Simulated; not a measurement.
zinc blende ZnS, (111) cell, on its own PBE lattice.

```yaml
crystal:
  lattice:
    - [3.84922, 0.00000, 0.00000]
    - [-1.92461, 3.33352, 0.00000]
    - [0.00000, 0.00000, 9.42850]
  atoms:
    - { symbol: Zn, position: [0.00000, 0.00000, 0.00000] }
    - { symbol: S, position: [0.00000, 0.00000, 0.25000] }
    - { symbol: Zn, position: [0.33333, 0.66667, 0.33333] }
    - { symbol: S, position: [0.33333, 0.66667, 0.58333] }
    - { symbol: Zn, position: [0.66667, 0.33333, 0.66667] }
    - { symbol: S, position: [0.66667, 0.33333, 0.91667] }
```

Methods: PBE (plane waves to 420 eV, PAW); r2SCAN (plane waves to 500 eV, PAW); PBE with spin-orbit coupling (plane waves to 420 eV, PAW); HSE06 (plane waves to 420 eV, PAW); HSE06 with spin-orbit coupling (plane waves to 420 eV, PAW). Geometries and values that name no level are of the first. Values not marked SOC have no spin–orbit coupling; PBE gaps are too small against experiment. Its k-point mesh 9×9×4, Fermi–Dirac width 0.01 eV. HSE06 ran on meshes of its own (6×6×2); its edges and gaps are taken over the mesh and over extra points off it, mostly where PBE has its edges.

All levels ran on one geometry.

```
level       mesh    gap (eV)  valence edge over the mean potential (eV)  conduction edge (eV)
---------  -----  ----------  -----------------------------------------  --------------------
PBE        9×9×4        2.01                                       2.19                  4.21
r2SCAN     9×9×4        2.56                                       1.91                  4.48
HSE06      6×6×2  (withheld)                                 (withheld)            (withheld)
PBE+SOC    9×9×4        1.99                                       2.21                  4.21
HSE06+SOC  6×6×2  (withheld)                                 (withheld)            (withheld)
```

Problem. What belongs in the gaps?

Solution. 
- HSE06, gap (eV): 3.23
- HSE06, valence edge over the mean potential (eV): 1.46
- HSE06, conduction edge (eV): 4.69
- HSE06+SOC, gap (eV): 3.20
- HSE06+SOC, valence edge over the mean potential (eV): 1.49
- HSE06+SOC, conduction edge (eV): 4.69
